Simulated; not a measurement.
Effect of x(C) = 0.5, 10 atoms, Fm-3m on PbTiO3

Take PbTiO$_{3}$ in the cubic perovskite structure (space group Pm-3m, No. 221; a = 3.9192 Å) as the base.

The other end (x = 1) is TiCO3 in the cubic perovskite structure (space group Pm-3m, No. 221; a hypothetical phase, not in the database extracts checked): 10.86 Å³/atom, gap zero; this end may not be an ambient phase.

The change: a fraction x = 0.5 of the Pb sites is given to C, ordered in a cell of 10 atoms (starting symmetry Fm-3m) and fully relaxed.

Computed with Kohn–Sham DFT with the PBEsol functional, run with PAW and 420 eV plane waves, no SOC. Γ-centred 11×11×11 mesh, Fermi–Dirac width 0.05 eV, for the changed cell.

| quantity | base | changed | shift |
|---|---|---|---|
| volume per atom | 12.04 Å³ | 11.47 Å³ | -0.57 Å³ |
| shortest interatomic distance | 1.960 Å | 1.928 Å | -0.032 Å |
| band gap | 1.57 eV | zero | – |
| mixing energy (to 0.01 eV only: unlike meshes or grids) (against an end that may be hypothetical) | – | -0.01 eV/atom | – |
| deviation of the volume from the linear (Vegard-type) interpolation | – | +0.1 % | – |

Final structure:

```
CELL_PARAMETERS angstrom
      0.00000     3.85604     3.85604
      3.85604     0.00000     3.85604
      3.85604     3.85604     0.00000
ATOMIC_POSITIONS crystal
  C  0.00000 0.00000 0.00000
  Pb 0.50000 0.50000 0.50000
  Ti 0.25000 0.25000 0.25000
  Ti 0.75000 0.75000 0.75000
  O  0.50000 0.00000 0.00000
  O  0.00000 0.50000 0.50000
  O  0.00000 0.00000 0.50000
  O  0.50000 0.50000 0.00000
  O  0.00000 0.50000 0.00000
  O  0.50000 0.00000 0.50000
```

These are small ordered cells, not random alloys; other orderings at the same x differ. Spin-orbit coupling, missing from the scalar runs, can matter with Pb. No phonon test of stability was made. No Hubbard U is applied, and correlation can decide whether such a compound is a metal. The final runs are not spin-polarised. Many cubic perovskites are stable only at high temperature; tilts and polar distortions were not tested. This is not the structure that PbTiO3 has at room temperature and ambient pressure. A zero or small gap of Ti2PbCO6 can be the functional's error rather than a property of the material.
